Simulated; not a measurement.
A computed series for Sr2ZnMoO6: pressure series

Take Sr₂ZnMoO₆ (space group I4/m, No. 87; a = 5.563 Å, c = 8.020 Å) as the base.

Cell and atoms are relaxed at each pressure.

All numbers come from r2SCAN (PAW; 500 eV plane waves; without spin-orbit coupling), earlier PAW set.

```
P (GPa)  V (Å³/atom)
-------  -----------
-2.00         12.581
-1.00         12.493
3.00          12.171
7.01          11.891
15.00         11.420
30.00         10.740
50.01         10.075
75.00          9.458
100.00         8.983
```

Question: Fit a third-order Birch–Murnaghan equation of state.

Answer: Least squares on P(V) = (3B₀/2)[(V₀/V)^(7/3) − (V₀/V)^(5/3)]·[1 + (3/4)(B₀′ − 4)((V₀/V)^(2/3) − 1)] gives V₀ = 12.41 Å³/atom, B₀ = 152 GPa and B₀′ = 4.4.

Between the base and pressure 15 GPa the gap moves from 2.51 eV to 2.33 eV, a mean slope of -12 meV/GPa.

Load acts through the strain it causes; cell and atoms are relaxed under it. No phonon test of stability was made. Competing high-pressure phases were not computed.
